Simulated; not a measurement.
NH3 on the 1x1 (110) surface of rutile TiO2 (cut with top plane O), one in a 2x1 cell, energies for each (38.9 Å²). Energies are against NH3(g), without zero-point or thermal terms; each row is named by its start.

Host crystal: rutile TiO2, with a band gap (PBE, scalar-relativistic without spin-orbit coupling).

Method: PBE (plane waves to 420 eV, PAW).

Slab: 52 atoms, 12.7 Å thick at the start under the adsorbate; k 4x3x1, smearing 0.01 eV, dipole-corrected; 24 atoms held, the rest relaxed; each run with such symmetry as its start has; no spin, no spin-orbit, no U, no dispersion correction.

A negative adsorption energy means that the adsorbate is more stable on the surface than in its reference. Starts that drift may end in the same place. Heights count from the host atoms within 0.3 Å of the top one.

```
starting site           E_ads (eV)  height (Å)  nearest host atom (Å)                     bonded to  change of the vacuum step (eV)  lateral drift (Å)
----------------------  ----------  ----------  ---------------------  ----------------------------  ------------------------------  -----------------
top O                        -0.05        3.42                 O 3.44  none within bonding distance                            0.36                0.4
over Ti at depth 1.1 Å       -0.05        3.42                 O 3.42  none within bonding distance                            0.43                1.2
over O at depth 1.2 Å          [?]         [?]                Ti 2.32                            Ti                           -1.82                1.8
```

Complete the blanks.


- over O at depth 1.2 Å, E_ads (eV): -0.79
- over O at depth 1.2 Å, height (Å): 0.85
